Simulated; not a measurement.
The parent structure is AlAs in the zinc blende structure (space group F-43m, No. 216; a = 5.674 Å). Axes: x, y, z lie along the cube axes.

Levels (PAW, earlier PAW set): PBEsol (420 eV, scalar-relativistic without spin-orbit coupling); r2SCAN (500 eV, spin-orbit coupling left out).

Its gap is 1.34 eV with PBEsol and 1.81 eV with r2SCAN.

The change: strain tensor (xx, yy, zz, yz, xz, xy) = (−0.01, +1.53, −0.81, +0.09, −1.30, +1.26) %, atoms relaxed at fixed cell.

With PBEsol the gap becomes 1.10 eV.

Q: If the r2SCAN correction stayed the same, what would the r2SCAN gap be, and what does the r2SCAN run give?

A: A rigid correction of +0.47 eV gives 1.57 eV. The r2SCAN run gives 1.55 eV, so the two effects roughly add.

Single points use the geometry relaxed with PBEsol. No phonon test of stability was made.
